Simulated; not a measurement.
Be on the C site (Be_C) in diamond: one set of geometries, relaxed with PBE, evaluated (PAW, plane waves to 420 eV, 500 eV under r2SCAN) with PBE, r2SCAN.

Set-up: 64-site cell; 2×2×2 shifted k-points; start: the C site; charged states image-corrected; corrections reach 1.8 eV, so highly charged states may be off by several tenths.

```json
[
 {"quantity": "host gap (eV)", "PBE": "4.13", "r2SCAN": "[?]"},
 {"quantity": "ε(+1/0) above the VBM (eV)", "PBE": "not bound", "r2SCAN": "not settled"},
 {"quantity": "ε(−1/−2) above the VBM (eV)", "PBE": "1.80", "r2SCAN": "[?]"},
 {"quantity": "largest moment on one atom at charge −1 (μB)", "PBE": "0.13", "r2SCAN": "[?]"}
]
```

Task: Given the lower rungs, what does r2SCAN give?

Result: 
- host gap (eV), r2SCAN: 4.34
- ε(−1/−2) above the VBM (eV), r2SCAN: 1.78
- largest moment on one atom at charge −1 (μB), r2SCAN: 0.14

"Not bound" means that the carrier spreads over host band states in this cell; a shallow level, bound over tens of ångströms, can't be resolved here.

The program is a code for electronic structure.
